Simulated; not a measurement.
Alloy series in TiC

Start from TiC in the rock salt structure (space group Fm-3m, No. 225; a = 4.329 Å).

The other end (x = 1) is TiOs in the rock salt structure (space group Fm-3m, No. 225; a hypothetical phase, not in the database extracts checked): 16.46 Å³/atom, gap zero; this end may not be an ambient phase.

Os replaces a fraction x of C; each row is one arrangement (x, atoms in the cell, starting space group or random), fully relaxed.

Level of theory: plane-wave PAW DFT at the r2SCAN level (unnamed code 500 eV), no spin-orbit coupling, earlier PAW set.

Notes on the quantities. mixing energy: to 0.01 eV only: unlike meshes or grids; against an end that may be hypothetical.

```
change                          shortest interatomic distance  mixing energy
------------------------------  -----------------------------  -------------
base                                                  2.164 Å              –
x(Os) = 0.333, 6 atoms, Immm                          2.063 Å  +0.30 eV/atom
x(Os) = 0.5, 4 atoms, P4/mmm                          2.384 Å  +0.67 eV/atom
x(Os) = 0.5, 4 atoms, R-3m                            2.110 Å  -0.35 eV/atom
x(Os) = 0.5, 8 atoms, I4_1/amd                        2.039 Å  +0.40 eV/atom
x(Os) = 0.667, 6 atoms, Immm                          2.057 Å  -0.33 eV/atom
x(Os) = 0.667, 6 atoms, P-3m1                               ?              ?
x(Os) = 0.75, 8 atoms, I4/mmm                         1.966 Å  +0.15 eV/atom
```

Question: What belongs in the blanks?

Answer: 
- x(Os) = 0.667, 6 atoms, P-3m1, shortest interatomic distance: 2.107 Å
- x(Os) = 0.667, 6 atoms, P-3m1, mixing energy: -0.47 eV/atom

These are small ordered cells, not random alloys; other orderings at the same x differ. With Os present, leaving out spin-orbit coupling can change the band edges. Whether these cells are dynamically stable was not tested. All final runs are without spin polarisation. Under x(Os) = 0.5, 4 atoms, R-3m, x(Os) = 0.667, 6 atoms, Immm and x(Os) = 0.667, 6 atoms, P-3m1 the cell changed shape so far that it is another structure.
